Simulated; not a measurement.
Base system: LiBr in the rock salt structure (space group Fm-3m, No. 225; a = 5.511 Å). Axes: x, y, z lie along the cube axes.

The values are results of PBE (PAW; 420 eV plane waves; without spin-orbit coupling), not measurements.

Strains are applied to the cell and any free atomic positions relax.

One change was made to it. Results:

```csv
quantity,base,after
band gap,4.91 eV,4.47 eV
pressure,0.00 GPa,-2.28 GPa
energy relative to the base (free energy F),0 meV/atom,+20 meV/atom
```

### Question
Which of these changes matches the shifts?
(A) uniaxial strain ε_xx = +3.82 %
(B) uniaxial strain ε_xx = +3.96 %
(C) isotropic strain +3.87 %
(D) uniaxial strain ε_yy = +0.38 %

### Answer
C, isotropic strain +3.87 %. For comparison, the band gap in the other runs: uniaxial strain ε_xx = +3.96 % gives 4.70 eV; uniaxial strain ε_yy = +0.38 % gives 4.89 eV; uniaxial strain ε_xx = +3.82 % gives 4.70 eV.

Stability against distortions was not tested.
